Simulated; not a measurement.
Consider a 24-atom cell of (Hf,Si)O2 started in the polar orthorhombic (Pca2_1) structure, site fractions Hf 0.875, Si 0.125, short-range order -0.14 among the nearest mixed sites (0 is random, a negative value favours unlike neighbours), space group P1 at the end, its cell sheared by up to 3° against the end member's. Its start:

```xyz
24
Lattice="5.3126 -0.0976 0.0485 -0.1895 10.0387 0.2417 0.0478 0.1213 5.0801" Properties=species:S:1:pos:R:3 pbc="T T T"
Hf     2.7899     3.7511     1.4769
Si     2.6156     9.1882     1.8909
Hf     5.1463     3.7676     4.0178
Hf     4.8237     8.6632     4.2936
Hf     2.3841     1.4445     4.0419
Hf     2.5308     6.4686     3.9078
Hf     0.0281     1.3638     1.5306
Hf     0.1568     6.4292     1.3392
O      4.5836     4.5714     0.7139
O      4.0588     9.5587     1.0595
O      3.4278     4.7412     3.2016
O      3.0626     9.7697     3.4071
O      0.6475     0.3873     3.2870
O      0.8202     5.3779     3.0669
O      1.7754     0.1610     0.8139
O      1.8298     5.1976     0.5096
O      1.4081     2.7011     2.6867
O      1.8663     7.7656     2.2481
O      1.0257     2.5283     0.1443
O      1.0138     7.5590    -0.2094
O      3.6729     2.2236     0.2880
O      3.7909     7.0529     0.2189
O      4.0716     2.3257     2.8260
O      4.3812     7.3961     2.8083
```

Calculation: PBE (plane waves to 420 eV, PAW). No spin–orbit coupling; PBE gaps are too small against experiment. Its k-point mesh 4×2×4, Fermi–Dirac width 0.01 eV.

### Question
Predict the alloy's volume, bond lengths and gap.

### Answer
The volume per atom is 11.35 Å³, the Hf–O bonds (within 1.22 times the sum of covalent radii) is 2.167 Å on average, from 1.984 to 2.482 (48) and the O–Si bonds (within 1.22 times the sum of covalent radii) comes out as 1.682 Å on average, from 1.655 to 1.714 (4). The check of the structure type is not passed: over a tenth of the atoms count other neighbours than the ideal type within 1.2 times their shortest bond (scaled by covalent radii), so no mixing enthalpy is given. The PBE gap over the mesh and listed points off it comes out as 3.70 eV.
